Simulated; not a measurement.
**A computed series for LiCl: thickness series**

Start from LiCl in the rock salt structure (space group Fm-3m, No. 225).

```xyz
2
Lattice="0.0000 2.5752 2.5752 2.5752 0.0000 2.5752 2.5752 2.5752 0.0000" Properties=species:S:1:pos:R:3 pbc="T T T"
Cl     0.0000     0.0000     0.0000
Li     2.5752     2.5752     2.5752
```

Cartesian axes are those of the cell as printed.

Free-standing slabs (2 atom(s) a layer) normal to the z axis with 15 Å of vacuum; in-plane cell held at bulk.

Levels (PAW): PBE (420 eV, without spin-orbit coupling); r2SCAN (500 eV, no spin-orbit coupling).

The base cell above is that of PBE; each level relaxes its own structures.

```tsv
case	shift of the gap caused by the change, PBE	shift of the gap caused by the change, r2SCAN
1 layer	-1.02 eV	-1.23 eV
2 layers	-0.49 eV	-0.65 eV
3 layers	-0.50 eV	-0.66 eV
4 layers	-0.41 eV	-0.57 eV
5 layers	-0.39 eV	-0.55 eV
6 layers	-0.38 eV	-0.54 eV
7 layers	-0.36 eV	-0.54 eV
```

PBE lies above r2SCAN in every row, by 0.16 eV to 0.21 eV. Near ties aside, they put the cases in the same order.

Stability against distortions was not tested.
